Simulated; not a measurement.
# What electrons 1.0×10^22 cm⁻³ does to ZnSe

The reference is ZnSe in the zinc blende structure (space group F-43m, No. 216; a = 5.665 Å).

One thing is altered: 0.455 electrons added to each cell, a density of 1.0×10^22 cm⁻³, with a uniform compensating background at fixed cell and a 300 K Fermi–Dirac width.

Calculations: r2SCAN, PAW, 500 eV (no spin-orbit coupling). Γ-centred 23×23×23 mesh, Fermi–Dirac width 0.0259 eV.

- Gap between the host's bands = 1.71 eV (base 1.87 eV)
- Gap character = direct at Γ (base direct at Γ)
- Valley order (the lowest conduction-band minima on the path, energy above the VBM, named in the base's zone) = Γ 1.71 eV; L along ⟨111⟩ 2.91 eV; X along ⟨100⟩ 3.11 eV (base Γ 1.87 eV; L along ⟨111⟩ 3.05 eV; X along ⟨100⟩ 3.34 eV)
- Fermi level relative to the doped band's edge (positive inside the band; to 0.05 eV) = +2.00 eV

Final structure:

```yaml
crystal:
  lattice:
    - [0.00000, 2.83273, 2.83273]
    - [2.83273, 0.00000, 2.83273]
    - [2.83273, 2.83273, 0.00000]
  atoms:
    - { symbol: Se, position: [0.75000, 0.75000, 0.75000] }
    - { symbol: Zn, position: [0.00000, 0.00000, 0.00000] }
```
Cell charge -0.454616.

Charged cell with a jellium background: band edges are those of the host's band count, and energies are not comparable with the neutral cell. No symmetry-breaking start was tried, so stability is untested.
